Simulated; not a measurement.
Input for TiSe2 on TiSe2 on TiSe2 (TiSe2 octahedral (1T); facing Se atop Se, which symmetry holds and which is mostly a maximum against sliding):

Input:
```yaml
crystal:
  lattice:
    - [3.482973046, 0.0, 0.0]
    - [-1.741486523, 3.016343137, 0.0]
    - [0.0, 0.0, 33.5]
  atoms:
    - { symbol: Se, position: [0.6666667, 0.3333333, 0.2686567] }
    - { symbol: Ti, position: [0.0, 0.0, 0.3149254] }
    - { symbol: Se, position: [0.3333333, 0.6666667, 0.361194] }
    - { symbol: Se, position: [0.3333333, 0.6666667, 0.4537313] }
    - { symbol: Ti, position: [0.0, 0.0, 0.5] }
    - { symbol: Se, position: [0.6666667, 0.3333333, 0.5462687] }
    - { symbol: Se, position: [0.6666667, 0.3333333, 0.638806] }
    - { symbol: Ti, position: [0.0, 0.0, 0.6850746] }
    - { symbol: Se, position: [0.3333333, 0.6666667, 0.7313433] }
  symmetry: { detect: true }
basis:
  ecutwfc: 420
  ecutrho_ratio: 4
  xc_grid: 2
kpoints:
  mp_grid: { grid: [15, 15, 1] }
hamiltonian:
  xc: pbe
  dispersion: d3bj
  pseudopotentials: { kind: paw }
scf:
  n_extra_bands: 24
  occupations: { method: fermi_dirac, width: 0.05 }
output:
  forces: true
  eigenstates:
    kpoints:
      - [0.0, 0.0, 0]
      - [0.333333, 0.333333, 0]
      - [-0.5, 0.0, 0]
      - [0.166667, 0.166667, 0]
    e_range: [-3, 3.5]
    localisation: true
efield:
  axis: 3
  dipole_correction: true
relax:
  f_tol: 0.012
  max_steps: 80
```

Calculation: PBE+D3(BJ) (plane waves to 420 eV, PAW). Scalar-relativistic, without spin–orbit coupling; the runs are not spin-polarised. Its k-point mesh 15×15×1, Fermi–Dirac width 0.05 eV. A dipole correction is on.

Task: Write the closing report of this run, without the band table and long remarks, to eight decimals at most.

Result: 
```
SCF converged after 7 iterations
Free energy (F): -40326.776433 eV
Harris-Foulkes:  -40326.776433 eV  (|F-HF|=1.29e-9)
Internal energy: -40326.757040 eV  (E = F + TS)
E sigma→0 (E₀):  -40326.766737 eV
Entropy (-TS):   -0.019393 eV (-2.155 meV/atom)
Fermi energy:    2.957422 eV
Dipole field:    D = 0.000000 V/Å  (p = -0.000001 e·Å, saw-weighted, corrected)
Work function:   Φ+ = 5.3365 eV   Φ− = 5.3365 eV
Levels:          The Fermi level and band energies are counted from a zero that moves with the ramp; work functions are not
--- Per-component energies (eV) ---
  E_band       = -3644.497220
  E_kinetic    = 1530.504901
  E_local      = -174274.699032  (includes V_loc(G=0)·N_el)
  E_nonlocal   = -3555.447423
  E_hartree    = 86403.731139
  E_xc         = -921.626822
  E_vxc        = -960.052872  (∫ρ·V_xc dr)
  E_paw        = -14606.691165  (= ΣΔE_a)
  E_vpaw       = 807.720040  (= ΣTr[D̂ρ^β])
  E_aug_tail   = -0.003225  (compensation charges beyond the density's cutoff)
  E_efield     = 0.000000  (sawtooth field / dipole correction)
  E_vefield    = 0.000000  (∫n·V_field dr)
  E_ewald      = 65100.797466
  E_disp       = -3.322880  (pairwise vdW)
  E_smearing   = -0.019393  (= −TS)
  E_closure    = 0.000000  (closes the sum)
  Σ components = -40326.776433   (vs F -40326.776433, Δ=0.00e0)
--- Forces (eV/Å), atoms counted from 1 ---
  atom   1  Se    0.00000000     0.00000000    -0.00015937
  atom   2  Ti     0.00000000    0.00000000    -0.00066976
  atom   3  Se     0.00000000    0.00000000     0.00116021
  atom   4  Se     0.00000000    0.00000000    -0.00067227
  atom   5  Ti     0.00000000     0.00000000    -0.00000013
  atom   6  Se     0.00000000     0.00000000     0.00067217
  atom   7  Se     0.00000000     0.00000000    -0.00116009
  atom   8  Ti    0.00000000     0.00000000     0.00066996
  atom   9  Se     0.00000000    0.00000000     0.00015941
  max |Σ_I F_I| component: 1.11e-7 eV/Å
--- Relaxed structure (6 steps of the walk, 6 accepted, 0 SCFs on fresh bases) ---
  F+E_penalty+E_count = -40326.77643325 eV   max|allowed force component| = 1.160e-3 eV/Å
  atoms:
    - { symbol: Se, position: [0.66666667, 0.33333333, 0.25860096] }
    - { symbol: Ti, position: [0.0, 0.0, 0.30550620] }
    - { symbol: Se, position: [0.33333333, 0.66666667, 0.35176500] }
    - { symbol: Se, position: [0.33333333, 0.66666667, 0.45355090] }
    - { symbol: Ti, position: [0.0, 0.0, 0.50000001] }
    - { symbol: Se, position: [0.66666667, 0.33333333, 0.54644911] }
    - { symbol: Se, position: [0.66666667, 0.33333333, 0.64823500] }
    - { symbol: Ti, position: [0.0, 0.0, 0.69449379] }
    - { symbol: Se, position: [0.33333333, 0.66666667, 0.74139904] }
```

Cost: very roughly 3 core-minutes.
